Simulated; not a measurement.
Consider Sb in the A7 type structure (space group R-3m, No. 166; layered).

```
CELL_PARAMETERS angstrom
      2.16393     1.24934     3.78091
     -2.16393     1.24934     3.78091
      0.00000    -2.49869     3.78091
ATOMIC_POSITIONS crystal
  Sb 0.23324 0.23324 0.23324
  Sb 0.76676 0.76676 0.76676
```

The values are results of r2SCAN+rVV10, scalar-relativistic without spin-orbit coupling, not measurements.

Before the change:

The c/a ratio comes out as 2.621 and the lattice parameter a comes out as 4.328 Å.

One thing is altered: every Sb is replaced by Bi, then cell and atoms are relaxed.

Tabulated Pauling electronegativity and covalent radius: Sb 2.05, 1.39 Å; Bi 2.02, 1.48 Å.

Estimate the effect on the c/a ratio and lattice parameter a.

The c/a ratio grows by 0.040 (2.621 → 2.661); the lattice parameter a increases by 0.193 Å, from 4.328 Å to 4.521 Å.

Whether these cells are dynamically stable was not tested.
